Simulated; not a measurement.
Consider a 16-atom cell of (Ga,In)N started in the wurtzite structure, site fractions Ga 0.500, In 0.500, short-range order -0.17 in the first shell of the mixed sites (0 is random, a negative value favours unlike neighbours), space group P1 at the end. Its start:

```xyz
16
Lattice="6.7971 0.0014 -0.0004 0.0012 5.8799 -0.0003 -0.0003 -0.0003 5.5070" Properties=species:S:1:pos:R:3 pbc="T T T"
In    -0.0440     1.9789     0.0044
In     3.4414     1.9129     0.0105
In     1.6592     4.9070    -0.0011
Ga     5.1401     4.9194    -0.0120
Ga     1.6531     0.9912     2.7556
Ga     5.1477     0.9298     2.7495
In     3.4402     3.9319     2.7504
Ga    -0.0400     3.9510     2.7509
N     -0.0220     1.9970     2.1940
N      3.4162     1.8003     2.1877
N      1.5806     4.9554     2.1795
N      5.2163     4.9617     1.9811
N      1.6822     1.0148     4.6984
N      5.1206     0.8280     4.7091
N      3.5245     3.9870     4.9150
N     -0.1260     3.9792     4.7151
```

The mixing enthalpy is taken against the end members in the wurtzite type, relaxed in the same cell and mesh.

The numbers are results of PBE (plane waves to 420 eV, PAW), not measurements. Scalar-relativistic, without spin–orbit coupling; PBE gaps are too small against experiment. Its k-point mesh 3×4×4, Fermi–Dirac width 0.01 eV.

| end member | weight | volume per atom (Å³) | PBE gap (eV) |
|---|---|---|---|
| GaN | 0.500 | 11.76 | 1.71 |
| InN | 0.500 | 16.07 | 0.00 |

### Question
Predict the alloy's volume, bond lengths, mixing enthalpy and gap.

### Answer
```
Item                                                                                                   Result
----------------------------------------------------------  -------------------------------------------------
volume per atom                                                                                      13.78 Å³
In–N bonds                                                       2.167 Å on average, from 2.125 to 2.207 (16)
Ga–N bonds                                                       1.994 Å on average, from 1.946 to 2.043 (16)
mixing enthalpy per site of the mixed sublattice                                                       75 meV
departure of the mean lattice parameter from Vegard's line  under 0.15 %, inside the noise of the relaxations
PBE gap over the mesh and listed points off it                                                        0.40 eV
```
